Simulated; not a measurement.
# SrO: response to strain

Take SrO in the rock salt structure (space group Fm-3m, No. 225; a = 5.122 Å) as the base. Axes: x, y, z lie along the cube axes.

Strains are applied to the cell and any free atomic positions relax; under stress the whole cell relaxes.

Computed with PBEsol, spin-orbit coupling left out.

Notes on the quantities. energy relative to the base: free energy F.

```tsv
variant	electron mass	volume per atom	pressure	gap character	energy relative to the base
base	1.2 mₑ along k, 0.39 mₑ across (at X)	16.80 Å³	0.01 GPa	indirect, Γ → X	0 meV/atom
isotropic strain −4.77 %	1.2 mₑ along k, 0.35 mₑ across (at X)	14.51 Å³	19.20 GPa	direct at X	+120 meV/atom
isotropic strain +1.33 %	1.2 mₑ along k, 0.40 mₑ across (at X)	17.48 Å³	-3.39 GPa	indirect, Γ → X	+7.4 meV/atom
isotropic strain +1.63 %	1.2 mₑ along k, 0.40 mₑ across (at X)	17.63 Å³	-4.07 GPa	indirect, Γ → X	+11 meV/atom
isotropic strain +2.60 %	1.2 mₑ along k, 0.41 mₑ across (at X)	18.14 Å³	-6.06 GPa	indirect, Γ → X	+27 meV/atom
isotropic strain +4.38 %	0.32 mₑ (at Γ)	19.10 Å³	-9.02 GPa	direct at Γ	+73 meV/atom
uniaxial strain ε_yy = −4.27 %	…	16.08 Å³	…	indirect, Γ → M	…
tensor shear ε_yz = +2.01 %	–	16.79 Å³	-0.01 GPa	indirect, Γ → X	+4.6 meV/atom
uniaxial stress, 5 GPa compression along z	1.2 mₑ along k, 0.39 mₑ across (at X)	16.55 Å³	–	indirect, Γ → M	+6.5 meV/atom
uniaxial stress, 1 GPa tension along z	1.2 mₑ along k, 0.39 mₑ across (at X)	16.86 Å³	–	indirect, Γ → X	+0.3 meV/atom
```

Question: Some entries are withheld; estimate them.

Answer: 
- uniaxial strain ε_yy = −4.27 %, electron mass: 1.2 mₑ along k, 0.38 mₑ across (at X)
- uniaxial strain ε_yy = −4.27 %, pressure: 5.01 GPa
- uniaxial strain ε_yy = −4.27 %, energy relative to the base: +21 meV/atom

Effective masses come from finite differences of ±0.01 Å⁻¹. Along k means along the line from Γ to the band edge. Stability under load was not tested beyond the relaxation. k-point labels in the gap column follow each cell's own Brillouin zone, those of the masses the cubic one: M in the cells compressed along one axis is the cubic X point on that axis.
